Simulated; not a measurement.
Here is the system:

```
CELL_PARAMETERS angstrom
      0.02136     2.96896     2.96896
      2.96896     0.02136     2.96896
      2.96896     2.96896     0.02136
ATOMIC_POSITIONS crystal
  In 0.00058 0.00058 0.00058
  P  0.24942 0.24942 0.24942
```

Method: r2SCAN with spin-orbit coupling, rigid bands (plane waves, PAW). Condition of this run: uniaxial stress along [111] of -1 GPa (compression positive) (the target of the relaxation). How the cell was made: cell and atoms relaxed with r2SCAN, then loaded as said.

What conductivity effective mass do dilute holes have at 300 K, taken from the conductivity averaged over directions (the stress makes it anisotropic)?

0.53 mₑ.

What conductivity effective mass do dilute electrons have at 300 K?

0.082 mₑ.

And the band gap?

0.95 eV at this level; semilocal functionals usually fall short of the measured gap.

Rigid bands, one relaxation time for all states, no polarons.
